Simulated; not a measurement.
# By hand: energy of one form of WO3 over another

We look at the energy of one form of WO3 over another. The value is E(A) − E(B), in meV per atom.

A: WO3 (P4/nmm), 8 atoms in the cell; spin state with PBE: run without spin.
```
CELL_PARAMETERS angstrom
      0.00000     0.00000     4.01369
      5.34326     0.00000     0.00000
      0.00000     5.34326     0.00000
ATOMIC_POSITIONS crystal
  W  0.93158 0.50000 0.00000
  W  0.06842 0.00000 0.50000
  O  0.49511 0.50000 0.00000
  O  0.50489 0.00000 0.50000
  O  0.00000 0.25000 0.25000
  O  0.00000 0.25000 0.75000
  O  0.00000 0.75000 0.75000
  O  0.00000 0.75000 0.25000
```

B: WO3 (Pbca), 32 atoms in the cell; this is a cell whose start was taken from, or built on, an entry of a structure database, and that this text hasn't matched to a measured one; spin state with PBE: run without spin. Conventional cell: a = 7.524 Å, b = 7.869 Å, c = 7.721 Å, α = 90.00°, β = 90.00°, γ = 90.00°.

The program with PAW potentials; structures come from PBE relaxations, nuclei static, no net charge. The program runs with its default PAW set. Larger cells are relaxed from a start prepared with the learned potential CHGNet, on a coarser mesh till forces fall under 0.03 eV/Å, which some starts already meet. A dispersion term (D3(BJ), or D4 for r2SCAN) was computed beside these levels and is taken off wherever the name lacks it. Spin-orbit coupling is left out. The d electrons get no Hubbard U.

Total energies of the cells in eV, at zero smearing width. They compare only within one column; the weights balance every element.

```
cell             atoms  weight           PBE
---------------  -----  ------  ------------
A: WO3 (P4/nmm)      8      +4  -24176.77922
B: WO3 (Pbca)       32      −1  -96707.29188
```

PBE: 4 × (-24176.77922) − (-96707.29188) = 0.175 eV; dividing by 32 atoms gives 5 meV/atom.

What follows from the PBE value: Against the thermal energy at 300 K, k_BT = 25.9 meV, the difference of 5.5 meV per atom is 0.21 k_BT. To turn the order at 1000 K, where k_BT = 86.2 meV, the higher one would need 0.064 k_B per atom more entropy.
